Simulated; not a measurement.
SiO2 under load (space group P3_121), the program with PBEsol, rigid bands. Condition of this run: hydrostatic pressure 15 GPa (the target of the relaxation). Band gap 6.41 eV, N_c = 7.99e18 cm⁻³ and N_v = 1.69e21 cm⁻³ at 300 K, conductivity masses along y (a = (4.49, 0.00, 0.00) Å; b = (-2.24, 3.89, 0.00) Å; c = (0.00, 0.00, 5.18) Å) of 0.468 mₑ (electrons) and 9.31 mₑ (holes). Take k_BT = 0.02585 eV.

Q: A film of it is 2 nm thick, with its normal along the direction named. Estimate the confinement energies in an infinite well.

A: ħ²π²/(2m t²) = 0.376 eV·nm²/(m/mₑ × t²) gives 201 meV for electrons and 10.1 meV for holes, so the gap would widen to about 6.62 eV. Finite barriers and nonparabolic bands lower this, and with several valleys or bands the heaviest mass along the normal sets the lowest level, not this average.

Q: What thermal injection velocity √(2k_BT/πm) limits a ballistic channel along the direction named?

A: 7.86e6 cm/s for electrons and 1.76e6 cm/s for holes, a ratio of √(m_h/m_e) = 4.46, for dilute carriers.

Q: Find the intrinsic carrier density and the intrinsic Fermi level.

A: n_i = √(N_c N_v) exp(−E_g/2k_BT) = 1.16e20 × exp(−123.97) = 1.7e-34 cm⁻³. The level lies (k_BT/2) ln(N_v/N_c) = 69 meV from mid-gap (positive towards the conduction band). Each 0.1 eV added to the gap lowers n_i by a factor of 6.9.

Rigid bands with the computed gap; masses take one relaxation time for all states. Spin-orbit coupling is left out; where it splits the top of the valence band, N_v and the p-type Seebeck coefficient come out somewhat high without it.
